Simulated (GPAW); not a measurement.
Input and output of a self-consistent single point for a sheet of PtS2 (3 atoms in the cell) (GPAW).

Method of the run: PBE, GPAW PAW datasets PBE (gpaw-data 1.0.1) (plane waves; GPAW 25.7.0).

```
CELL_PARAMETERS angstrom
      3.35403     0.00000     0.00000
     -1.67701     2.90467     0.00000
      0.00000     0.00000    16.79262
ATOMIC_POSITIONS crystal
  Pt 0.00000 0.00000 0.50000
  S  0.33333 0.66667 0.58315
  S  0.66667 0.33333 0.41685
```

Reference input (self-consistent single point, DFT PBE, plane waves, GPAW PAW datasets PBE (gpaw-data 1.0.1)): mode = pw; ecut = 600 eV; xc = PBE; kpts = 11 11 1; mesh shift (steps) = 0 0 0; occupations.name = fermi-dirac; occupations.width = 0.1 eV; nbands = -9; convergence.density = 1e-05 e/electron; convergence.energy = 1e-05 eV/electron; symmetry.symmorphic = false; symmetry.tolerance = 0.0005. This run's input differs from it in these lines:

```diff
@@ -15,6 +15,6 @@
             xc='PBE',
-            kpts=(11, 11, 1),
+            kpts={'size': (4, 4, 1), 'gamma': True},
             occupations={'name': 'fermi-dirac', 'width': 0.1},
-            nbands=-9,
-            convergence={'density': 1e-05, 'energy': 1e-05},
+            nbands=-6,
+            convergence={'density': 1e-05, 'energy': 1e-05, 'bands': -4},
             symmetry={'symmorphic': False, 'tolerance': 0.0005},
```

Output, abridged:

```
     iter     time        total  log10-change:
                         energy   eigst   dens
iter:   1 --:--:--   -16.668074   +0.51
iter:   2 --:--:--   -16.277310   -0.54  -1.26
iter:   3 --:--:--   -15.468123   -0.96  -1.30
iter:   4 --:--:--   -15.406767   -1.72  -1.45
iter:   5 --:--:--   -15.392990   -1.51  -1.53
   [... 3 lines left out ...]
iter:   9 --:--:--   -15.325841   -3.24  -2.67
iter:  10 --:--:--   -15.326763   -2.51  -2.45
iter:  11 --:--:--   -15.323089   -3.60  -2.46
iter:  12 --:--:--   -15.322865   -3.72  -3.00
iter:  13 --:--:--   -15.322873c  -4.50  -3.48
iter:  14 --:--:--   -15.322873c  -5.02  -3.45
iter:  15 --:--:--   -15.322909c  -4.55  -3.50
iter:  16 --:--:--   -15.322888c  -5.44  -3.38
iter:  17 --:--:--   -15.322871c  -5.27  -3.47
   [... 2 lines left out ...]
iter:  20 --:--:--   -15.322867c  -6.64  -4.50
iter:  21 --:--:--   -15.322867c  -6.94  -4.57
iter:  22 --:--:--   -15.322867c  -7.18  -4.63
iter:  23 --:--:--   -15.322867c  -7.24  -4.87
iter:  24 --:--:--   -15.322867c  -7.63c -4.78
iter:  25 --:--:--   -15.322867c  -7.87c -4.98
iter:  26 --:--:--   -15.322867c  -8.27c -5.00
iter:  27 --:--:--   -15.322867c  -8.46c -5.12c
Converged after 27 iterations.

Dipole moment: (0.000000, -0.000000, 0.000000) |e|*Ang

Energy contributions relative to reference atoms: (reference = -522090.602563)

Kinetic:         +5.806920
Potential:       -7.832764
External:        +0.000000
XC:             -13.006799
Entropy (-ST):   -0.001130
Local:           -0.289660
SIC:             +0.000000
--------------------------
Free energy:    -15.323432
Extrapolated:   -15.322867

Showing only first 2 kpts
 Kpt  Band  Eigenvalues  Occupancy
  0    12     -1.68602    1.99724
  0    13     -1.68601    1.99724
  0    14      1.28856    0.00000
  0    15      1.28857    0.00000

  1    12     -2.09110    1.99995
  1    13     -1.80887    1.99919
  1    14     -0.09733    0.00018
  1    15      0.87511    0.00000

Fermi level: -1.02771

Gap: 1.370 eV
Transition (v -> c):
   [... lines left out ...]
Direct gap: 1.712 eV
Transition at: (s=0, k=1, n=13, [0.25, 0.00, 0.00])
Energy (eV): -15.322867

Forces in eV/Ang:
  0 Pt    0.00000    0.00000    0.00000
  1 S    -0.00000   -0.00000   -0.47625
  2 S     0.00000    0.00000    0.47625

Stress tensor:
    -0.024256    -0.000000     0.000000
    -0.000000    -0.024256     0.000000
     0.000000    -0.000000     0.008269
Stress (GPa, Voigt): [-3.8863 -3.8863  1.3248  0.      0.     -0.    ]
```

The run converged in 27 iterations. GPAW prints stress with tension positive. Against the reference run the free energy goes up by 18.6 meV/atom and the largest force goes from 0.438 to 0.476 eV/Å.

The starting cell was generated: these elements placed on a structure prototype, without a prior relaxation; it need not be a known phase or ordering of this composition. Its lattice was rescaled in the plane by a random factor within 2.5 % of one. Spin-orbit coupling is off. The reference run's 11 × 11 mesh gives a gap of 1.409 eV, so the 1.370 eV found here is not converged in the mesh.
